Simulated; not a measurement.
Cl on the 1x1 (100) surface of rock-salt TiC (cut with top plane C + Ti), one in a 2x1 cell, energies for each (18.8 Å²). Energies are against ½ Cl2(g), without zero-point or thermal terms; each row is named by its start.

Host crystal: rock-salt TiC, a metal or without a clear band gap (PBE).

Level of theory: PBE (plane waves to 420 eV, PAW).

Model: 17-atom slab, 6.6 Å thick at the start under the adsorbate (thin: gaps and levels are the slab's own), 5x10x1 mesh, Fermi-Dirac 0.1 eV, dipole correction, 8 atoms held, the rest relaxed; each run with such symmetry as its start has; no spin, no spin-orbit, no U, no dispersion correction.

The Cl atoms form rows with only 3.06 Å between neighbours, so the energies include their repulsion and aren't those of a lone Cl. A negative adsorption energy means that the adsorbate is more stable on the surface than in its reference. Starts that drift may end in the same place. Heights count from the host atoms within 0.3 Å of the top one.

```
starting site             E_ads (eV)  height (Å)  nearest host atom (Å)  bonded to  Δ work function (eV)  lateral drift (Å)
------------------------  ----------  ----------  ---------------------  ---------  --------------------  -----------------
top C                          -0.44        1.97                 C 1.85   C + 4 Ti                 -0.36                0.0
top Ti                         -0.61        2.44                Ti 2.30         Ti                  2.36                0.0
hollow C-C-Ti-Ti               -0.61        2.14                Ti 2.52       2 Ti                  1.57                0.0
bridge C-Ti (span 2.2 Å)       -0.61        2.43                Ti 2.30         Ti                  2.36                1.1
```
